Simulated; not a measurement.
Sc on the 1x1 (100) surface of rock-salt TaC (cut with top plane C + Ta), one in a 2x2 cell, energies for each (40.1 Å²). Energies are against an atom of hcp Sc, without zero-point or thermal terms; each row is named by its start.

Computed with PBE (plane waves to 420 eV, PAW).

Slab: 33 atoms, 6.8 Å thick at the start under the adsorbate (thin: gaps and levels are the slab's own); k 5x5x1, smearing 0.1 eV, dipole-corrected; 16 atoms held, the rest relaxed; each run with such symmetry as its start has; no spin, no spin-orbit, no U, no dispersion correction.

A negative adsorption energy means that the adsorbate is more stable on the surface than in its reference. Heights count from the host atoms within 0.3 Å of the top one.

```csv
starting site,E_ads (eV),height (Å),nearest host atom (Å),bonded to,Δ work function (eV),lateral drift (Å)
top C,1.09,2.13,C 2.09,C + 4 Ta,-0.93,0.0
top Ta,2.76,2.54,Ta 2.67,Ta,-0.30,0.0
hollow C-C-Ta-Ta,1.17,1.98,C 2.39,2 C + 2 Ta,-0.85,0.0
bridge C-Ta (span 2.2 Å),1.09,2.13,C 2.09,C + 4 Ta,-0.93,1.1
```
